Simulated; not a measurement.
```
CELL_PARAMETERS angstrom
      3.99747     0.00000     0.00000
     -1.99873     3.46191     0.00000
      0.00000     0.00000    78.75585
ATOMIC_POSITIONS crystal
  Be 0.00000 0.00000 0.00019
  Te 0.00000 0.00000 0.03146
  Be 0.66667 0.33333 0.04194
  Te 0.66667 0.33333 0.07303
  Be 0.33333 0.66667 0.08345
  Te 0.33333 0.66667 0.11457
  Be 0.00000 0.00000 0.12499
  Te 0.00000 0.00000 0.15612
  Be 0.66667 0.33333 0.16653
  Te 0.66667 0.33333 0.19765
  Be 0.33333 0.66667 0.20811
  Te 0.33333 0.66667 0.23942
  Be 0.66667 0.33333 0.24994
  Te 0.66667 0.33333 0.28121
  Be 0.33333 0.66667 0.29173
  Te 0.33333 0.66667 0.32300
  Be 0.66667 0.33333 0.33352
  Te 0.66667 0.33333 0.36479
  Be 0.33333 0.66667 0.37527
  Te 0.33333 0.66667 0.40636
  Be 0.00000 0.00000 0.41678
  Te 0.00000 0.00000 0.44790
  Be 0.66667 0.33333 0.45832
  Te 0.66667 0.33333 0.48945
  Be 0.33333 0.66667 0.49987
  Te 0.33333 0.66667 0.53099
  Be 0.00000 0.00000 0.54145
  Te 0.00000 0.00000 0.57275
  Be 0.33333 0.66667 0.58327
  Te 0.33333 0.66667 0.61454
  Be 0.00000 0.00000 0.62507
  Te 0.00000 0.00000 0.65633
  Be 0.33333 0.66667 0.66685
  Te 0.33333 0.66667 0.69813
  Be 0.00000 0.00000 0.70860
  Te 0.00000 0.00000 0.73970
  Be 0.66667 0.33333 0.75011
  Te 0.66667 0.33333 0.78124
  Be 0.33333 0.66667 0.79166
  Te 0.33333 0.66667 0.82278
  Be 0.00000 0.00000 0.83320
  Te 0.00000 0.00000 0.86432
  Be 0.66667 0.33333 0.87478
  Te 0.66667 0.33333 0.90608
  Be 0.00000 0.00000 0.91661
  Te 0.00000 0.00000 0.94787
  Be 0.66667 0.33333 0.95840
  Te 0.66667 0.33333 0.98967
```

All values below come from PBE (plane waves to 420 eV, PAW). Spin–orbit coupling is left out; with elements this heavy it can move edges by tenths of an eV. Its k-point mesh 9×9×1, Fermi–Dirac width 0.01 eV.

### Question
Which polytype is this, and how does it compare with the cubic form?

### Answer
BeTe 24R (hcccchhh), stacking ACBACBCBCBACBABABACBACAC, hexagonality 50 %, space group R3m (a stacking that need not occur in nature); +2.5 meV/atom against 3C, layer spacing over a = 0.8209 (ideal 0.8165).
